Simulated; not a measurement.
```xyz
5
Lattice="3.9694 0.0000 0.0000 0.0000 3.9694 0.0000 0.0000 0.0000 4.0670" Properties=species:S:1:pos:R:3 pbc="T T T"
K      1.9847     1.9847     2.0312
Nb     0.0000     0.0000     0.0582
O      1.9847     0.0000     3.9642
O      0.0000     1.9847     3.9642
O      0.0000     0.0000     1.9178
```

Computed with PBEsol, rigid bands (plane waves, PAW, scalar-relativistic). Cell: tetragonal ferroelectric KNbO₃ (P4mm), cell and atoms relaxed with PBEsol in this symmetry; at 300 K the real crystal is orthorhombic, so the temperature enters only through the carriers' occupations.

**Question.** Predict the electron conductivity mass (n e² τ/σ) at 300 K and light doping, by direction if it differs.

**Answer.** 0.28 (x), 0.28 (y), 12.4 (z) mₑ.

**Question.** And the band gap?

**Answer.** 1.57 eV at this level; semilocal functionals usually fall short of the measured gap.

Rigid bands, one relaxation time for all states, no polarons. Spin-orbit coupling is left out.
